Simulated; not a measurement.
Defect migration in rock-salt TiN: interstitial H, neutral cell. The step: H moves alone to another site about the same N atom, a local turn that doesn't by itself carry it through the crystal; the atom moves 1.15 Å along (0.00, 0.00, -0.27) of the unit cell; the moving atom starts with neighbours N at 1.04; 3 Ti at 1.95 Å and ends with N at 1.04; 3 Ti at 1.95 Å. A PBE band (plane-wave PAW, a 2×2×2 k-point mesh shifted by half a step, 64 host sites, 17 SCF runs with any check of the saddle's order, static, no finite-size correction) gives a forward barrier of 0.14 eV. The saddle point's order was not checked, and it lies on a symmetry element of the cell, where a band can be held. Sites that were not tried may lie lower.

Single points at the band's start and saddle point can refine it. Rough cost of one point, in units of the band's mean SCF on the same machine:

| Level | Cost of one point |
|---|---|
| PBE, a 4×4×4 k-point mesh shifted by half a step | about 7 |
| r2SCAN at 500 eV, a 2×2×2 k-point mesh shifted by half a step | about 3 |

Problem. Which of these move the barrier by more than 0.1 eV, and how far does each move it?

Solution. Not one does. PBE, a 4×4×4 k-point mesh shifted by half a step: +0.02 eV; r2SCAN at 500 eV, a 2×2×2 k-point mesh shifted by half a step: -0.01 eV. Each functional is compared with PBE at the same k-points. The geometries are held fixed. At the saddle point the denser mesh leaves forces of about 0.5 eV/Å on many Ti atoms, so its small shift doesn't show that the relaxed barrier is converged with the mesh.

The program is a code for electronic structure.
